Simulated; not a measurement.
The parent structure is Mg₂Sn (space group Fm-3m, No. 225; a = 6.816 Å).

Calculations: PBE/PAW, spin-orbit coupling left out.

Base values:

```
Quantity           Result
---------------  --------
Band gap             zero
Volume per atom  26.39 Å³
```

One thing is altered: cell and atoms relaxed at a pressure of 45 GPa.

### Question
What happens to the band gap?

### Answer
The band gap stays zero.

### Question
What happens to the volume per atom?

### Answer
The volume per atom decreases by 9.43 Å³, from 26.39 Å³ to 16.96 Å³.

Load acts through the strain it causes; cell and atoms are relaxed under it. Whether these cells are dynamically stable was not tested. Competing high-pressure phases were not computed.
